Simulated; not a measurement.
A periodic model of amorphous IGZO (In10Ga10Zn5O35): The frame is taken from the quench, at a set temperature of 300 K (mean kinetic temperature of the stretch 330 K), run with the CHGNet potential and a short-range wall. O atoms were pushed apart under 1.9 Å during the dynamics, to hinder bonds among them. The volume is set by the preparation, not predicted. It is a model cell: composition and starting density were chosen by hand, and all elements were melted together. The stretch lasted under a few ps.

```
Ga2In2ZnO7
1.0
    9.24546     0.00000     0.00000
    0.00000     9.24546     0.00000
    0.00000     0.00000     9.24546
In Ga Zn O
10 10 5 35
Direct
  0.25463   0.67145   0.49206
  0.92029   0.85172   0.44232
  0.18453   0.09419   0.62004
  0.84330   0.97242   0.07594
  0.99472   0.40646   0.57717
  0.80249   0.04385   0.71425
  0.65817   0.21248   0.36358
  0.66004   0.59482   0.41392
  0.03237   0.69060   0.82090
  0.94855   0.31831   0.91137
  0.19269   0.01917   0.94788
  0.51713   0.92578   0.49043
  0.31839   0.42636   0.79304
  0.53587   0.39373   0.04571
  0.19102   0.46471   0.14212
  0.66075   0.35360   0.66812
  0.48179   0.02762   0.14748
  0.17129   0.80587   0.17533
  0.99056   0.23253   0.30453
  0.71610   0.66637   0.80244
  0.46877   0.11540   0.76898
  0.36629   0.77407   0.78828
  0.53342   0.73296   0.08922
  0.34726   0.33542   0.44679
  0.84000   0.60097   0.12705
  0.57408   0.21817   0.13998
  0.70106   0.54761   0.64503
  0.70618   0.87454   0.56113
  0.53816   0.35943   0.83716
  0.84563   0.55528   0.90959
  0.03510   0.62772   0.59317
  0.25000   0.49231   0.34198
  0.63978   0.89676   0.13259
  0.35819   0.85348   0.13730
  0.80056   0.13682   0.93457
  0.08311   0.63925   0.09460
  0.33938   0.44403   0.01272
  0.33837   0.60042   0.68284
  0.98838   0.99159   0.59232
  0.84916   0.35994   0.39167
  0.83632   0.69427   0.31262
  0.37526   0.09332   0.96253
  0.62796   0.15111   0.62059
  0.85654   0.29170   0.69163
  0.13981   0.82892   0.37742
  0.55020   0.73433   0.87001
  0.34130   0.26721   0.65436
  0.13343   0.24302   0.46079
  0.10017   0.15075   0.83628
  0.85182   0.83709   0.84641
  0.85921   0.07587   0.29503
  0.38229   0.95875   0.64331
  0.46594   0.07030   0.35774
  0.05350   0.31630   0.12499
  0.62289   0.53540   0.15200
  0.46718   0.73112   0.41580
  0.06505   0.96368   0.10222
  0.10540   0.44962   0.81061
  0.18888   0.84412   0.84520
  0.54981   0.39107   0.46431
```

Calculation: PBE, scalar-relativistic without spin-orbit coupling (plane waves to 420 eV, PAW). Sampling: the zone centre alone; Fermi-Dirac width 0.02 eV; no spin polarisation.

Question: What static pressure (without the ions' kinetic part) does the frame have on this sampling and cutoff?

Answer: 0.14 GPa

Question: Give the DFT forces beside those of the CHGNet potential, and the mean absolute difference of the components.

Answer: 
| atom | Fx | Fy | Fz | Fx CHGNet | Fy CHGNet | Fz CHGNet |
|---|---|---|---|---|---|---|
| In1 | -0.21 | -0.30 | -0.98 | -0.14 | -0.24 | -0.81 |
| In2 | -0.38 | -0.09 | 0.02 | -0.31 | 0.02 | 0.00 |
| In3 | -0.02 | -0.84 | 1.21 | 0.11 | -0.62 | 1.05 |
| In4 | -0.81 | 0.07 | -0.33 | -0.60 | -0.08 | -0.26 |
| In5 | 1.01 | 1.62 | -0.79 | 1.01 | 1.24 | -0.59 |
| In6 | 1.18 | -0.96 | 0.76 | 0.82 | -0.81 | 0.66 |
| In7 | 0.40 | -0.01 | -0.52 | 0.28 | 0.01 | -0.39 |
| In8 | -1.30 | -0.04 | 0.48 | -1.06 | -0.09 | 0.36 |
| In9 | 0.02 | -1.13 | 0.18 | -0.03 | -1.02 | 0.27 |
| In10 | 0.08 | -0.97 | -0.18 | -0.08 | -0.71 | 0.09 |
| Ga11 | -0.62 | -0.08 | 0.27 | -0.49 | -0.02 | 0.38 |
| Ga12 | 0.23 | -1.46 | 0.11 | 0.12 | -1.19 | 0.05 |
| Ga13 | -0.04 | -0.25 | 0.03 | 0.04 | -0.22 | 0.03 |
| Ga14 | -0.35 | -1.48 | -0.89 | -0.21 | -1.29 | -0.63 |
| Ga15 | -0.29 | 1.06 | 0.96 | -0.12 | 0.71 | 0.88 |
| Ga16 | -1.22 | -0.11 | 0.18 | -1.08 | -0.10 | 0.07 |
| Ga17 | -0.49 | 0.50 | -0.78 | -0.47 | 0.44 | -0.57 |
| Ga18 | -0.33 | -0.11 | 0.83 | -0.31 | -0.02 | 0.70 |
| Ga19 | -0.35 | 0.15 | 0.01 | -0.20 | 0.20 | -0.18 |
| Ga20 | 0.07 | 1.25 | -0.21 | -0.04 | 1.12 | -0.23 |
| Zn21 | -0.17 | 0.86 | 0.46 | -0.02 | 0.68 | 0.34 |
| Zn22 | 1.49 | 0.46 | 0.08 | 1.24 | 0.46 | -0.12 |
| Zn23 | -0.66 | -1.28 | -0.45 | -0.66 | -1.23 | -0.38 |
| Zn24 | -0.23 | 0.20 | 0.33 | -0.26 | 0.14 | 0.17 |
| Zn25 | 0.36 | -0.10 | -0.55 | 0.44 | -0.11 | -0.61 |
| O26 | 0.20 | 0.53 | 0.73 | 0.14 | 0.45 | 0.69 |
| O27 | 0.56 | 0.87 | -1.16 | 0.50 | 0.77 | -0.89 |
| O28 | -0.11 | 0.00 | -0.50 | -0.03 | 0.02 | -0.42 |
| O29 | 0.03 | 0.31 | 0.35 | -0.03 | 0.35 | 0.36 |
| O30 | 0.40 | -0.80 | 1.68 | 0.46 | -0.66 | 1.33 |
| O31 | -0.29 | 0.81 | -0.59 | -0.39 | 0.82 | -0.59 |
| O32 | -0.29 | -0.36 | -1.12 | -0.39 | -0.25 | -1.07 |
| O33 | 0.97 | 1.40 | 0.41 | 0.65 | 1.20 | 0.45 |
| O34 | 0.17 | -0.29 | -0.29 | 0.10 | -0.11 | -0.24 |
| O35 | 0.04 | 0.48 | -0.47 | 0.14 | 0.44 | -0.68 |
| O36 | 0.25 | -0.26 | 0.09 | 0.08 | -0.23 | 0.07 |
| O37 | 0.20 | 0.10 | -0.39 | 0.08 | 0.08 | -0.43 |
| O38 | 0.15 | -1.37 | 0.52 | 0.09 | -1.29 | 0.52 |
| O39 | 0.06 | 0.45 | 0.57 | -0.07 | 0.38 | 0.52 |
| O40 | 0.41 | -0.11 | -0.38 | 0.42 | -0.01 | -0.38 |
| O41 | -0.49 | -0.58 | -0.52 | -0.50 | -0.62 | -0.40 |
| O42 | 1.04 | -0.36 | 0.47 | 0.93 | -0.38 | 0.53 |
| O43 | -0.51 | 0.25 | -0.03 | -0.30 | 0.32 | -0.27 |
| O44 | -0.62 | -0.59 | 1.22 | -0.55 | -0.59 | 0.95 |
| O45 | 0.33 | 0.02 | -0.73 | 0.11 | 0.02 | -0.77 |
| O46 | -0.74 | 0.15 | 1.06 | -0.33 | 0.02 | 0.90 |
| O47 | -0.57 | 0.34 | 0.47 | -0.59 | 0.26 | 0.36 |
| O48 | -0.94 | 0.60 | -1.57 | -1.01 | 0.40 | -1.40 |
| O49 | -0.06 | -0.13 | -0.77 | -0.12 | 0.07 | -0.78 |
| O50 | -0.51 | -0.33 | -0.04 | -0.34 | -0.28 | 0.04 |
| O51 | -0.10 | -0.02 | 0.03 | 0.03 | -0.02 | 0.26 |
| O52 | -0.31 | -0.45 | -0.21 | -0.20 | -0.38 | -0.09 |
| O53 | 0.49 | 0.01 | -0.28 | 0.43 | -0.15 | -0.14 |
| O54 | -0.34 | -0.17 | 0.88 | -0.16 | -0.05 | 0.90 |
| O55 | 0.49 | 1.14 | 0.28 | 0.25 | 1.02 | 0.25 |
| O56 | 0.72 | 0.77 | 0.37 | 0.86 | 0.71 | 0.33 |
| O57 | 0.76 | 0.10 | -0.15 | 0.83 | -0.01 | -0.19 |
| O58 | 0.72 | 0.37 | -0.27 | 0.60 | 0.25 | -0.18 |
| O59 | -0.28 | 0.24 | 0.23 | -0.44 | 0.31 | 0.37 |
| O60 | 0.77 | -0.07 | -0.14 | 0.78 | -0.13 | -0.15 |
(forces in eV/Å)
Mean absolute difference 0.108 eV/Å against an r.m.s. DFT component of 0.63 eV/Å.
